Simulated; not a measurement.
```
CELL_PARAMETERS angstrom
      0.00000     6.35907     6.35907
      6.35907     0.00000     6.35907
      6.35629     6.35629     0.00277
ATOMIC_POSITIONS crystal
  Cd 0.99454 0.99454 0.01466
  Cd 0.00510 0.00510 0.48471
  Cd 0.99454 0.49627 0.01466
  Cd 0.99060 0.50985 0.48971
  Cd 0.49627 0.99454 0.01466
  Cd 0.50985 0.99060 0.48971
  Cd 0.49932 0.49932 0.00204
  Cd 0.50985 0.50985 0.48971
  Se 0.12630 0.12630 0.12110
  Te 0.12516 0.12516 0.62698
  Se 0.12623 0.62518 0.12341
  Te 0.12516 0.62269 0.62698
  Se 0.62518 0.12623 0.12341
  Te 0.62269 0.12516 0.62698
  Se 0.62518 0.62518 0.12341
  Se 0.62404 0.62404 0.62787
```

The mixing enthalpy is taken against the end members in the zinc blende type (which need not be the stable form of CdSe), relaxed in the same cell and mesh.

Computed with PBE (plane waves to 420 eV, PAW). Scalar-relativistic, without spin–orbit coupling; with elements this heavy it can move edges by tenths of an eV. Its k-point mesh 4×4×4, Fermi–Dirac width 0.01 eV.

Problem. Give the composition and order of this alloy cell, and its volume, bond lengths, mixing enthalpy and gap.

Solution. A 16-atom cell of Cd(Se,Te) started in the zinc blende structure, site fractions Se 0.625, Te 0.375, short-range order -0.07 in the first shell of the mixed sites (0 is random, a negative value favours unlike neighbours), space group R3m at the end, an ordered arrangement that its symmetry holds.
volume per atom: 32.12 Å³
Cd–Se bonds: 2.711 Å on average, from 2.668 to 2.746 (20)
Cd–Te bonds: 2.827 Å on average, from 2.810 to 2.845 (12)
mixing enthalpy per site of the mixed sublattice: 32 meV
departure of the mean lattice parameter from Vegard's line: under 0.15 %, inside the noise of the relaxations
PBE gap over the mesh and listed points off it: 0.21 eV
gap bowing from this cell (PBE): 1.3 eV
